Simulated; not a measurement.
Results of r²SCAN0 (plane waves, PAW) for SnS (Cmcm, No. 63, 4 atoms in the cell; start mp-559676; a measured phase of this formula has another space group).

Run with plane-wave cutoff 520 eV, 6×6×6 k mesh, Fermi–Dirac smearing 0.01 eV, scalar-relativistic PAW data made under PBE.

Cell (relaxed with PBEsol):

```cif
data_S4Sn4
_chemical_formula_sum 'Sn4 S4'
_space_group_name_H-M_alt 'Cmcm'
_space_group_IT_number 63
_space_group_name_Hall '-C 2c 2'
_cell_length_a 4.03826
_cell_length_b 11.30609
_cell_length_c 4.03788
_cell_angle_alpha 90.000
_cell_angle_beta 90.000
_cell_angle_gamma 90.000
loop_
_space_group_symop_operation_xyz
  'x, y, z'
  '-x, -y, -z'
  '-x, -y, z+1/2'
  'x, y, -z+1/2'
  'x, -y, -z'
  '-x, y, z'
  '-x, y, -z+1/2'
  'x, -y, z+1/2'
  'x+1/2, y+1/2, z'
  '-x+1/2, -y+1/2, -z'
  '-x+1/2, -y+1/2, z+1/2'
  'x+1/2, y+1/2, -z+1/2'
  'x+1/2, -y+1/2, -z'
  '-x+1/2, y+1/2, z'
  '-x+1/2, y+1/2, -z+1/2'
  'x+1/2, -y+1/2, z+1/2'
loop_
_atom_site_label
_atom_site_type_symbol
_atom_site_symmetry_multiplicity
_atom_site_Wyckoff_symbol
_atom_site_fract_x
_atom_site_fract_y
_atom_site_fract_z
_atom_site_occupancy
Sn1 Sn 4 c 0.00000 0.12326 0.25000 1
S1 S 4 c 0.00000 0.35218 0.25000 1
```
(The calculation used a cell of 4 atoms; values per cell refer to that cell.)

Q: Estimate the band gap, smallest direct gap on the k points sampled and Γ–Γ gap that the calculation returns.

A: 
* **band gap**: 1.04 eV
* **smallest direct gap on the k points sampled**: 1.75 eV
* **Γ–Γ gap**: 5.85 eV

Note: cell and atoms aren't relaxed at this level (largest force component 0.35 eV/Å, pressure 1.4 GPa).

Spin–orbit coupling is not included.

Static lattice: no zero-point or thermal effects.

The result took roughly 6 core-minutes.

A start named mp-… is a Materials Project structure, which need not be a measured phase.
